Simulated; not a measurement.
Base system: SnO (space group P4/nmm, No. 129; a = 3.769 Å, c = 4.557 Å; layered, stacked along the Cartesian z axis; relaxed with 0.1 eV smearing). Axes: x, y, z lie along a, b, c of the conventional cell.

All numbers come from PBEsol-D3(BJ) (plane waves to 420 eV, PAW, without spin-orbit coupling).

Base values:

```
Property                         Value
-----------------------------  -------
Pressure                       0.0 GPa
Shortest interatomic distance  2.211 Å
```

Modification: the cell is compressed by 0.60 % along x with no lateral relaxation; the atoms relax in the strained cell.

### Question
Estimate the effect on the pressure and shortest interatomic distance.

### Answer
The pressure (mean of the normal stresses, compression positive) goes from zero to 0.4 GPa; the shortest interatomic distance drops by 0.005 Å (2.211 Å → 2.206 Å).

Whether these cells are dynamically stable was not tested. All final runs are without spin polarisation.

The program is a quantum-chemistry and plane-wave code.
